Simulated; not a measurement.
GaAs under a change: x(Al) = 0.25, 8 atoms, Pmm2

Start from GaAs in the zinc blende structure (space group F-43m, No. 216; a = 5.6667 Å).

The other end (x = 1) is AlAs in the zinc blende structure (space group F-43m, No. 216): 22.88 Å³/atom, gap 1.82 eV.

It is then changed as follows: a fraction x = 0.25 of the Ga sites is given to Al, ordered in a cell of 8 atoms (starting symmetry Pmm2) and fully relaxed.

Method: r2SCAN (PAW; 500 eV plane waves; scalar-relativistic without spin-orbit coupling). Γ-centred 8×4×6 mesh, Fermi–Dirac width 0.05 eV, for the changed cell.

```tsv
quantity	base	changed	shift
volume per atom	22.75 Å³	22.79 Å³	+0.04 Å³
density	5.28 g/cm³	4.88 g/cm³	-0.40 g/cm³
shortest interatomic distance	2.454 Å	2.452 Å	-0.0013 Å
band gap	0.96 eV	1.31 eV	+0.35 eV
gap character (in this cell's own zone, which can be folded)	direct at Γ	direct at Γ	–
valence-band top at Γ (three highest levels, from the VBM)	0.00, 0.00, 0.00 eV	0.00, 0.00, -0.01 eV	–
mixing energy	–	+3 meV/atom	–
deviation of the volume from the linear (Vegard-type) interpolation	–	0.0 %	–
bowing parameter b of this ordering, from Eg = [1−x] Eg[0] + x Eg[1] − b x [1−x]	–	-0.7 eV	–
mean first-shell distances	–	Ga–As 2.455 Å (end compound 2.454 Å), Al–As 2.455 Å (end compound 2.459 Å)	–
```

Final structure:

```xyz
8
Lattice="4.0105 0.0000 0.0000 0.0000 8.0204 0.0000 0.0000 0.0000 5.6674" Properties=species:S:1:pos:R:3 pbc="T T T"
As     2.0053     6.0141     4.2492
As     0.0000     4.0102     1.4164
As     2.0053     2.0063     4.2492
As     0.0000     0.0000     1.4210
Ga     0.0000     6.0198     5.6674
Al     2.0053     4.0102     2.8282
Ga     0.0000     2.0006     5.6674
Ga     2.0053     0.0000     2.8381
```

Each cell is one ordered arrangement of few atoms, which overstates ordering effects compared with a random alloy. Whether these cells are dynamically stable was not tested. k-point labels follow each cell's own Brillouin zone.
